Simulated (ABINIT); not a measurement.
A self-consistent single point of GaP (R3m, 2 atoms in the cell) with ABINIT.

Method: PBE, PAW (JTH v2.0 PBE PAW) (plane waves; ABINIT 10.0.3).

The change in words: lattice scaled by 0.98; ngkpt: 4 4 4 → 13 13 13. Reference geometry:
```
CELL_PARAMETERS angstrom
      0.00000     2.73318     2.73318
      2.73318     0.00000     2.73318
      2.73318     2.73318     0.00000
ATOMIC_POSITIONS crystal
  Ga 0.00528 0.00528 0.00528
  P  0.25000 0.25000 0.25000
```

Reference input (self-consistent single point, DFT, PBE, plane waves, PAW (JTH v2.0 PBE PAW)): pseudos = [Ga.GGA_PBE-JTH.xml, P.GGA_PBE-JTH.xml]; ecut = 21 Ha; pawecutdg = 42 Ha; pawxcdev = 0; occopt = 3; tsmear = 0.02 eV; ngkpt = 4 4 4; nshiftk = 1; shiftk = 0 0 0; potentials = JTH v2.0 PBE PAW; nband = 14; kptopt = 1. This run's input differs from it in these lines:

```diff
@@ -3,7 +3,7 @@
 pseudos "Ga.GGA_PBE-JTH.xml, P.GGA_PBE-JTH.xml"
-acell 7.3043454512 7.3043454512 7.3043454512
+acell 7.1582598784 7.1582598784 7.1582598784
 rprim
-         0.0000000000    0.7071067812    0.7071067812
+        -0.0000000000    0.7071067812    0.7071067812
          0.7071067812    0.0000000000    0.7071067812
-         0.7071067812    0.7071067812    0.0000000000
+         0.7071067812    0.7071067812   -0.0000000000
 natom 2
@@ -13,4 +13,4 @@
 xcart
-         0.0288677944    0.0288677944    0.0288677944
-         1.3665875000    1.3665875000    1.3665875000
+         0.0282904437    0.0282904437    0.0282904437
+         1.3392560000    1.3392560000    1.3392560000
       Angstrom
@@ -23,3 +23,3 @@
 kptopt 1
-ngkpt 4 4 4
+ngkpt 13 13 13
 nshiftk 1
```

Output, abridged:

```
--- !BeginCycle
solver: {iscf: 17, nstep: 50, nline: 4, wfoptalg: 10, }
tolerances: {tolvrs: 1.00E-12, }
...

     iter   Etot(hartree)      deltaE(h)  residm     nres2
 ETOT  1  -85.684563391471    -8.568E+01 3.924E-01 4.376E+00
 ETOT  2  -85.772054328109    -8.749E-02 1.181E-02 5.082E-01
 ETOT  3  -85.771665504797     3.888E-04 2.247E-03 4.257E-02
 ETOT  4  -85.771752645591    -8.714E-05 8.382E-04 5.550E-03
 ETOT  5  -85.771764772600    -1.213E-05 6.743E-04 1.379E-03
   [... 4 lines left out ...]
 ETOT 10  -85.771784536189    -1.444E-10 1.003E-04 8.811E-10
 ETOT 11  -85.771784536198    -8.811E-12 6.962E-05 1.879E-10
 ETOT 12  -85.771784536200    -2.686E-12 6.043E-05 1.291E-11
 ETOT 13  -85.771784536200     3.126E-13 5.940E-05 5.648E-13
 At SCF step   13       nres2   =  5.65E-13 < tolvrs=  1.00E-12 =>converged.

 Cartesian components of stress tensor (hartree/bohr^3)
  sigma(1 1)= -2.64773711E-04  sigma(3 2)= -4.39609599E-05
  sigma(2 2)= -2.64773711E-04  sigma(3 1)= -4.39609599E-05
  sigma(3 3)= -2.64773711E-04  sigma(2 1)= -4.39609599E-05

 ----iterations are completed or convergence reached----

 reduced coordinates (array xred) for    2 atoms
       0.005281000015      0.005281000015      0.005281000015
       0.250000001089      0.250000001089      0.250000001089
 cartesian forces (eV/Angstrom) at end:
    1     -0.35416573464520    -0.35416573464520    -0.35416573464520
    2      0.35416573464520     0.35416573464520     0.35416573464520
 frms,max,avg= 3.5416573E-01 3.5416573E-01  -3.367E-06 -3.367E-06 -3.367E-06 e/A
   [... lines left out ...]
 Fermi (or HOMO) energy (hartree) =   0.23206   Average Vxc (hartree)=  -0.35087
 Fermi (or HOMO) energy (eV) =   6.31481   Average Vxc (eV)=  -9.54759
   [... lines left out ...]
'-kT*entropy'       :  4.22844834172549E-16
total_energy        : -8.57717845434717E+01
total_energy_eV     : -2.33396895356962E+03
...

-Cartesian components of stress tensor (GPa)         [Pressure=  7.7899E+00 GPa]
- sigma(1 1)= -7.78991021E+00  sigma(3 2)= -1.29337587E+00
- sigma(2 2)= -7.78991021E+00  sigma(3 1)= -1.29337587E+00
- sigma(3 3)= -7.78991021E+00  sigma(2 1)= -1.29337587E+00

 Calculation completed.
```

The run converged in 13 iterations. Against the reference run the free energy drops by 35.4 meV/atom, the pressure goes from 2.30 to 7.79 GPa, the largest force goes from 0.547 to 0.613 eV/Å and the gap on the mesh goes from 1.508 to 1.406 eV. The drop in energy comes from the change of k-mesh, not from the compression: squeezing a cell that is already under positive pressure raises its energy. The 4 × 4 × 4 mesh of the reference is too coarse for comparing energies with this run.

The starting cell has typed, rounded lattice constants, without a prior relaxation at this level. Its lattice was rescaled by up to half a per cent. One atom was moved a little off its site on purpose. For this run, on top of that: lattice scaled by 0.98. With a pressure of about 8 GPa the cell is away from its equilibrium volume at this level.

Cost on one core of a shared machine: roughly 2 min.
